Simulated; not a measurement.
**A computed series for ZnF2: response to strain**

Start from ZnF₂ in the rutile structure (space group P4_2/mnm, No. 136; a = 4.801 Å, c = 3.175 Å). Axes: x, y, z lie along a, b, c of the conventional cell.

Strains are applied to the cell and any free atomic positions relax; under biaxial strain the out-of-plane vector relaxes too.

Computed with PBE (PAW; 420 eV plane waves; scalar-relativistic without spin-orbit coupling).

```json
[
 {"variant": "base", "out-of-plane strain": "–", "electron mass": "0.41 mₑ along c, 0.45 mₑ across (at Γ)", "band gap": "3.52 eV"},
 {"variant": "biaxial strain −3.00 %, plane normal [001], relaxed out of plane", "out-of-plane strain": "+3.05 %", "electron mass": "0.41 mₑ out of plane, 0.44 mₑ in plane (at Γ)", "band gap": "3.46 eV"},
 {"variant": "biaxial strain −2.40 %, plane normal [001], relaxed out of plane", "out-of-plane strain": "+2.39 %", "electron mass": "0.40 mₑ out of plane, 0.44 mₑ in plane (at Γ)", "band gap": "3.46 eV"},
 {"variant": "biaxial strain −1.80 %, plane normal [001], relaxed out of plane", "out-of-plane strain": "+1.75 %", "electron mass": "0.40 mₑ out of plane, 0.44 mₑ in plane (at Γ)", "band gap": "3.47 eV"},
 {"variant": "biaxial strain −1.20 %, plane normal [001], relaxed out of plane", "out-of-plane strain": "(withheld)", "electron mass": "0.40 mₑ out of plane, 0.44 mₑ in plane (at Γ)", "band gap": "(withheld)"},
 {"variant": "biaxial strain −0.60 %, plane normal [001], relaxed out of plane", "out-of-plane strain": "+0.56 %", "electron mass": "0.41 mₑ out of plane, 0.45 mₑ in plane (at Γ)", "band gap": "3.51 eV"}
]
```

**Question.** Fill in the withheld entries from the trend.

**Answer.** 
- biaxial strain −1.20 %, plane normal [001], relaxed out of plane, out-of-plane strain: +1.14 %
- biaxial strain −1.20 %, plane normal [001], relaxed out of plane, band gap: 3.49 eV

Effective masses come from finite differences of ±0.01 Å⁻¹. No phonon test of stability was made.
